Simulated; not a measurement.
Defect migration in fcc Cu: Ti-vacancy pair (Ti on one host Cu site, one Cu site vacant), neutral cell. All values below come from PBE, PAW (plane waves to 420 eV).

32-site cell at the relaxed PBE lattice, a 3×3×3 k-point mesh shifted by half a step, smearing 0.10 eV, spin-restricted, no finite-size correction. No zero-point or tunnelling terms. Forms of the defect that were not tried may lie lower. The start lies 0.080 eV above the lowest site run (PBE).

Barriers: single points on a 5×5×5 k-point mesh shifted by half a step at the bands' geometries.

The step: one Cu atom jumps into the vacancy from a nearby Cu site (Ti-vacancy distance between ideal sites 2.57 → 4.45 Å); the atom moves 2.48 Å along (0.48, -0.48, 0.00) of the unit cell; the moving atom starts with neighbours 4 Cu at 2.53, Cu at 2.55, Cu at 2.56, 4 Cu at 2.58, Cu at 2.59 Å and ends with Cu at 2.52, Cu at 2.53, Cu at 2.54, 2 Cu at 2.56, 2 Cu at 2.57, 2 Cu at 2.60, Cu at 2.64; Ti at 2.59 Å.

### Question
What is the computed migration barrier of this step (PBE, PAW)?

### Answer
0.64 eV forward and 0.72 eV backward. At the saddle the moving atom has neighbours Cu at 2.36, 2 Cu at 2.37, Cu at 2.38, Cu at 2.72, Cu at 2.79, Cu at 2.85, Cu at 2.86 Å. The saddle point's order was not checked.
